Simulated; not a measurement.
The starting structures come from a database of crystals and need not be the phases stable at ambient conditions.

Inside the gap of an insulator the Bloch states are evanescent, with a wavenumber k + iκ along the transport direction.

Data:

```
CELL_PARAMETERS angstrom
      5.46845     0.00000     0.00000
      0.00000     7.99590     0.00000
      0.00000     0.00000     5.76218
ATOMIC_POSITIONS crystal
  Y  0.01965 0.75000 0.93742
  Y  0.98035 0.25000 0.06258
  Y  0.51965 0.25000 0.56258
  Y  0.48035 0.75000 0.43742
  Sc 0.50000 0.00000 0.00000
  Sc 0.00000 0.00000 0.50000
  Sc 0.00000 0.50000 0.50000
  Sc 0.50000 0.50000 0.00000
  O  0.37105 0.25000 0.94378
  O  0.62895 0.75000 0.05622
  O  0.87105 0.75000 0.55622
  O  0.12895 0.25000 0.44378
  O  0.80992 0.43397 0.80815
  O  0.19008 0.56603 0.19185
  O  0.30992 0.56603 0.69185
  O  0.69008 0.43397 0.30815
  O  0.69008 0.06603 0.30815
  O  0.30992 0.93397 0.69185
  O  0.19008 0.93397 0.19185
  O  0.80992 0.06603 0.80815
```

Space group of this cell: Pnma. The cell is taken as given; by r2SCAN its mean pressure is -4.9 GPa.

Transport runs along the normal of the first two printed cell vectors.

No gap correction and no spin-orbit coupling; mid-gap values are interpolated between computed energies.

**Question.** Compute, with r2SCAN, the band gap and the smallest decay constant κ at mid-gap.

**Answer.** Gap 4.99 eV on a 6×4×6 mesh; κ = 0.392 1/Å, at the zone centre.
